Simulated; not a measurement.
**H on the 1x1 (111) surface of fcc Al, one in a 1x1 cell, started at the site 'top Al'**

Computed with PBE (plane waves to 420 eV, PAW).

Slab: 4 Al atoms plus the H, 7.0 Å thick at the start under the adsorbate (thin: gaps and levels are the slab's own); k 12x12x1, smearing 0.1 eV, dipole-corrected; 2 atoms held, the rest relaxed; start symmetry kept, larger cells not searched; no spin, no spin-orbit, no U, no dispersion correction. At the end it is bonded to Al. In PBE this state lies 0.06 eV over the lowest of the starts that converged ('bridge Al-Al (span 2.9 Å)').

```yaml
adsorption energy against ½ H2(g): 38 kJ/mol
work_function_of_the_top_face: 5.91 eV
change_of_the_work_function: 1.88 eV
change_of_the_step_from_the_bottom_to_the_top_vacuum_level_against_the_clean_slab: 1.72 eV
energy_released_by_relaxation: 0.021 eV
height of the binding atom over the mean of the host atoms within 0.3 Å of the top one: 1.609 Å
distances from the binding atom to host atoms (each atom of the cell counted once, at its nearest periodic image): Al at 1.61 Å, Al at 4.22 Å, Al at 6.44 Å
largest_move_of_a_host_atom: 0.05 Å
cost: roughly 10 core-seconds
```

A negative adsorption energy means that the adsorbate is more stable on the surface than in its reference.
